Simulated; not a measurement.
Start of a relaxation of (Hf,Si)O2 alloy cell Hf3O8Si (monoclinic (baddeleyite) start), prepared with a machine-learned potential:

```yaml
crystal:
  lattice:
    - [10.11323, 0.17858, -1.76387]
    - [0.11023, 4.99575, 0.10322]
    - [-0.01748, 0.10370, 5.41697]
  atoms:
    - { symbol: Hf, position: [0.12998, 0.47040, 0.69337] }
    - { symbol: Hf, position: [0.65125, 0.41795, 0.73981] }
    - { symbol: Hf, position: [0.37002, 0.52960, 0.30663] }
    - { symbol: Hf, position: [0.84875, 0.58205, 0.26019] }
    - { symbol: Hf, position: [0.36159, 0.93859, 0.79474] }
    - { symbol: Si, position: [0.89725, 0.94274, 0.80204] }
    - { symbol: Hf, position: [0.13841, 0.06141, 0.20526] }
    - { symbol: Si, position: [0.60275, 0.05726, 0.19796] }
    - { symbol: O, position: [0.03678, 0.17333, 0.84128] }
    - { symbol: O, position: [0.53509, 0.14360, 0.88898] }
    - { symbol: O, position: [0.46322, 0.82667, 0.15872] }
    - { symbol: O, position: [0.96491, 0.85640, 0.11102] }
    - { symbol: O, position: [0.47215, 0.65219, 0.65712] }
    - { symbol: O, position: [0.96123, 0.73061, 0.61501] }
    - { symbol: O, position: [0.02785, 0.34781, 0.34288] }
    - { symbol: O, position: [0.53877, 0.26939, 0.38499] }
    - { symbol: O, position: [0.22075, 0.74391, 0.96325] }
    - { symbol: O, position: [0.77150, 0.71892, 0.87503] }
    - { symbol: O, position: [0.27925, 0.25609, 0.03675] }
    - { symbol: O, position: [0.72850, 0.28108, 0.12497] }
    - { symbol: O, position: [0.27337, 0.24513, 0.53553] }
    - { symbol: O, position: [0.80047, 0.19411, 0.65103] }
    - { symbol: O, position: [0.22663, 0.75487, 0.46447] }
    - { symbol: O, position: [0.69953, 0.80589, 0.34897] }
```

Level of theory: PBE (plane waves to 420 eV, PAW). Scalar-relativistic, without spin–orbit coupling. Its k-point mesh 2×4×4, Fermi–Dirac width 0.01 eV.

Held fixed: nothing of the cell; free forces relaxed under 0.03 eV/Å.

Q: What does it relax into, and how much energy is released?

A: The energy falls by 0.158 eV, and the end has space group P-1.

```yaml
crystal:
  lattice:
    - [10.16436, 0.23299, -1.94852]
    - [0.13345, 5.08177, 0.09856]
    - [-0.11143, 0.10191, 5.44249]
  atoms:
    - { symbol: Hf, position: [0.13384, 0.46269, 0.69564] }
    - { symbol: Hf, position: [0.64934, 0.40678, 0.75078] }
    - { symbol: Hf, position: [0.36616, 0.53731, 0.30436] }
    - { symbol: Hf, position: [0.85066, 0.59322, 0.24922] }
    - { symbol: Hf, position: [0.36046, 0.93435, 0.79636] }
    - { symbol: Si, position: [0.89929, 0.93385, 0.79609] }
    - { symbol: Hf, position: [0.13954, 0.06565, 0.20364] }
    - { symbol: Si, position: [0.60071, 0.06615, 0.20391] }
    - { symbol: O, position: [0.03740, 0.16693, 0.82636] }
    - { symbol: O, position: [0.53245, 0.13665, 0.89382] }
    - { symbol: O, position: [0.46260, 0.83307, 0.17364] }
    - { symbol: O, position: [0.96755, 0.86335, 0.10618] }
    - { symbol: O, position: [0.47115, 0.64862, 0.66575] }
    - { symbol: O, position: [0.96280, 0.72552, 0.61229] }
    - { symbol: O, position: [0.02885, 0.35138, 0.33425] }
    - { symbol: O, position: [0.53720, 0.27448, 0.38771] }
    - { symbol: O, position: [0.22452, 0.74078, 0.96871] }
    - { symbol: O, position: [0.77706, 0.70075, 0.86356] }
    - { symbol: O, position: [0.27548, 0.25922, 0.03129] }
    - { symbol: O, position: [0.72294, 0.29925, 0.13644] }
    - { symbol: O, position: [0.27538, 0.24341, 0.53272] }
    - { symbol: O, position: [0.79384, 0.17625, 0.66989] }
    - { symbol: O, position: [0.22462, 0.75659, 0.46728] }
    - { symbol: O, position: [0.70616, 0.82375, 0.33011] }
```
